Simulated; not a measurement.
Coverage and cell size: Cl on the 1x1 (100) surface of rock-salt TiC (cut with top plane C + Ti), one adsorbate a cell, in each cell the lowest of the starts that converged. Energies against ½ Cl2(g), without dispersion, zero-point or thermal terms; small cells hold the layer to their symmetry. A negative adsorption energy means that the adsorbate is more stable on the surface than in its reference.

Level of theory: PBE (plane waves to 420 eV, PAW).

```tsv
area an adsorbate, end state	atoms	E_ads (eV)	height (Å)	Δ work function (eV)	rough cost
9 Å², bonded to Ti	9	___	2.39	2.61	very roughly 100 core-seconds
19 Å², bonded to Ti	17	-0.61	2.43	2.36	roughly 11 core-minutes
38 Å², bonded to Ti	33	___	2.48	1.93	around 21 core-minutes (rough)
```

**Question.** What belongs in the gaps?

**Answer.** 
- 9 Å², bonded to Ti, E_ads (eV): -0.36
- 38 Å², bonded to Ti, E_ads (eV): -0.90
